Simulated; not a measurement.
This concerns the energy of relaxed tetragonal BaTiO3 (cell A) against cubic BaTiO3 at a held, strained lattice (cell B), so it holds both the polar distortion and the strain. The value is E(A) − E(B), in meV per atom.

A: BaTiO3 (P4mm), 5 atoms in the cell; spin state with PBE: run without spin, k-point mesh 8×8×8 on the run's own vectors.
```
BaTiO3
1.0
    3.98517     0.00000     0.00000
    0.00000     3.98517     0.00000
    0.00000     0.00000     4.20393
Ba Ti O
1 1 3
Cartesian
  0.00000   0.00000  -0.01059
  1.99258   1.99258   2.01918
  1.99258   1.99258   0.20789
  0.00000   1.99258   2.22338
  1.99258   0.00000   2.22338
```

B: BaTiO3 (cubic perovskite, Pm-3m), 5 atoms in the cell, strained: lattice held at the given values; spin state with PBE: run without spin, k-point mesh 7×7×7 on the run's own vectors.
```yaml
crystal:
  lattice:
    - [4.00733, 0.00000, 0.00000]
    - [0.00000, 4.00733, 0.00000]
    - [0.00000, 0.00000, 4.00733]
  atoms:
    - { symbol: Ba, position: [0.00000, 0.00000, 0.00000] }
    - { symbol: Ti, position: [0.50000, 0.50000, 0.50000] }
    - { symbol: O, position: [0.50000, 0.50000, 0.00000] }
    - { symbol: O, position: [0.50000, 0.00000, 0.50000] }
    - { symbol: O, position: [0.00000, 0.50000, 0.50000] }
```

All numbers come from an electronic-structure code, plane waves with PAW, its PAW set soft_1, cutoff 420 eV, 500 eV for r2SCAN. The structures are at rest with PBE, within the held lattices; other levels are single points on them. HSE06 runs on coarser k-point meshes, mended by the PBE difference between the two meshes. Neutral cells; Fermi-Dirac smearing of at most 0.05 eV in the solids, energies taken to zero width. The lattices are those relaxed with PBE or held as stated, so at other levels the solids can be strained, which adds to the spread. A dispersion term (D3(BJ), or D4 for r2SCAN) was computed beside these levels and is taken off wherever the name lacks it. Nuclei at rest; no vibrational terms. Both cells keep their start's symmetry. In the cubic cell B symmetry holds the atoms at their ideal sites, which is a saddle point and not a minimum: it is unstable to polar displacements. Spin-orbit coupling is left out.

Q: What is the computed value (HSE06)?

A: -6 meV/atom for A less B, so BaTiO3 (P4mm) (A) lies lower.

Q: List the value at the remaining levels and say how far they part.

A: 
```csv
Level,value (meV/atom),less HSE06
PBE,-11,-5
r2SCAN,-4,2
```

The levels span 7 meV/atom, from PBE (-11) to r2SCAN (-4).
